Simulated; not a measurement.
Calculation: PBE (plane waves to 420 eV, PAW).

Electrostatic potential energy of an electron, averaged over planes parallel to the surface, in eV from the Fermi level, for I on the 1x1 (111) surface of fcc Ni, ferromagnetic, one in a 1x1 cell, started at the site 'top Ni':

| z (Å) | V (eV) |
|---|---|
| 5.38 | 5.07 |
| 5.67 | 5.07 |
| 5.95 | 5.06 |
| 6.23 | 5.06 |
| 6.52 | 5.06 |
| 6.80 | 5.04 |
| 7.08 | 5.02 |
| 7.37 | 4.97 |
| 7.65 | 4.86 |
| 7.93 | 4.63 |
| 8.22 | 4.16 |
| 8.50 | 3.17 |
| 8.78 | 1.04 |
| 9.07 | -5.01 |
| 9.35 | -14.26 |
| 9.63 | -20.24 |
| 9.92 | -19.00 |
| 10.20 | -11.39 |
| 10.48 | -3.01 |
| 10.77 | -0.51 |
| 11.05 | -4.85 |
| 11.33 | -13.79 |
| 11.62 | -20.14 |
| 11.90 | -19.53 |
| 12.18 | -12.34 |
| 12.47 | -3.65 |
| 12.75 | -0.38 |
| 13.03 | -3.66 |
| 13.32 | -12.36 |
| 13.60 | -19.53 |
| 13.88 | -20.12 |
| 14.17 | -13.74 |
| 14.45 | -4.79 |
| 14.73 | -0.46 |
| 15.02 | -2.90 |
| 15.30 | -11.25 |
| 15.58 | -18.91 |
| 15.87 | -20.26 |
| 16.15 | -14.36 |
| 16.43 | -5.18 |
| 16.72 | 0.69 |
| 17.00 | 2.20 |
| 17.28 | 1.95 |
| 17.57 | 0.15 |
| 17.85 | -4.18 |
| 18.13 | -11.22 |
| 18.42 | -14.88 |
| 18.70 | -14.16 |
| 18.98 | -13.79 |
| 19.27 | -14.99 |
| 19.55 | -13.07 |
| 19.83 | -6.57 |
| 20.12 | -1.27 |
| 20.40 | 0.96 |
| 20.68 | 1.95 |
| 20.97 | 2.41 |
| 21.25 | 2.62 |
| 21.53 | 2.72 |
| 21.82 | 2.78 |
| 22.10 | 2.80 |
| 22.38 | 2.82 |
| 22.67 | 2.83 |
| 22.95 | 2.83 |
| 23.23 | 2.83 |

Slab: 5 atoms, 6.0 Å thick at the start under the adsorbate (thin: gaps and levels are the slab's own); k 14x14x1, smearing 0.1 eV, dipole-corrected; 2 atoms held, the rest relaxed; held to the start's symmetry, so lower structures may exist; spin-polarised, no spin-orbit, no U, no dispersion correction. The layer is hypothetical: its I atoms stand 2.49 Å apart, closer than in an I₂ molecule, and it lies 5.81 eV per I atom above the clean slab and I₂. At the end I is 3.11 Å from the nearest Ni. In PBE it is, or lies within 0.03 eV of, the lowest of the starts that converged.

### Question
The surface cell has an area of 5.36 Å². What dipole along the normal does the step between the two vacuum levels imply?

### Answer
the top vacuum level lies 2.23 eV below the bottom one; p = −ε₀ A ΔV (ε₀ = 0.005526 e/(V·Å)) gives 0.07 e·Å a cell.
